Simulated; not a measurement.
The parent structure is Cu$_{3}$Au in the Cu3Au type structure (space group Pm-3m, No. 221; relaxed with 0.1 eV smearing).

```
CELL_PARAMETERS angstrom
      3.78082     0.00000     0.00000
      0.00000     3.78082     0.00000
      0.00000     0.00000     3.78082
ATOMIC_POSITIONS crystal
  Cu 0.00000 0.50000 0.50000
  Cu 0.50000 0.50000 0.00000
  Cu 0.50000 0.00000 0.50000
  Au 0.00000 0.00000 0.00000
```

Cartesian axes are those of the cell as printed.

Method: PBE (PAW, no spin-orbit coupling).

Base values:

The volume per atom is 13.51 Å³.

Now apply this change: uniaxial stress, 5 GPa compression along z; all other stress components relax to zero.

**Question.** What does the calculation give for the volume per atom and energy relative to the base after the change?

**Answer.** The volume per atom grows by 0.15 Å³ (13.51 Å³ → 13.66 Å³); the energy rises by 88 meV/atom.

Load acts through the strain it causes; cell and atoms are relaxed under it. Stability under load was not tested beyond the relaxation. The final runs are not spin-polarised. Under uniaxial stress, 5 GPa compression along z the cell changed shape so far that it is another structure.
